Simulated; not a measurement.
# BeSe, response to strain

Start from BeSe in the zinc blende structure (space group F-43m, No. 216; a = 5.1776 Å). Axes: x, y, z lie along the cube axes.

Strains are applied to the cell and any free atomic positions relax; under biaxial strain the out-of-plane vector relaxes too.

Method: PBE, spin-orbit coupling left out.

Notes on the quantities. in-plane stress: mean in-plane stress (compression positive); energy relative to the base: free energy F.

| change | ratio −ε⊥/ε∥ | in-plane stress | energy relative to the base |
|---|---|---|---|
| base | – | – | 0 meV/atom |
| biaxial strain −3.00 %, plane normal [001], relaxed out of plane | 0.75 | +4.7 GPa | +15 meV/atom |
| biaxial strain −2.00 %, plane normal [001], relaxed out of plane | 0.76 | +3.0 GPa | +6.3 meV/atom |
| biaxial strain −1.00 %, plane normal [001], relaxed out of plane | 0.77 | +1.4 GPa | +1.5 meV/atom |
| biaxial strain −0.50 %, plane normal [001], relaxed out of plane | – | +0.7 GPa | +0.4 meV/atom |
| biaxial strain +1.00 %, plane normal [001], relaxed out of plane | 0.77 | -1.3 GPa | +1.5 meV/atom |
| biaxial strain +1.50 %, plane normal [001], relaxed out of plane | 0.77 | (withheld) | (withheld) |
| biaxial strain +2.00 %, plane normal [001], relaxed out of plane | 0.78 | -2.6 GPa | +5.7 meV/atom |
| biaxial strain +2.50 %, plane normal [001], relaxed out of plane | 0.78 | -3.2 GPa | +8.8 meV/atom |
| biaxial strain +3.00 %, plane normal [001], relaxed out of plane | 0.79 | -3.7 GPa | +13 meV/atom |

Complete the table.


- biaxial strain +1.50 %, plane normal [001], relaxed out of plane, in-plane stress: -2.0 GPa
- biaxial strain +1.50 %, plane normal [001], relaxed out of plane, energy relative to the base: +3.2 meV/atom

Whether these cells are dynamically stable was not tested.
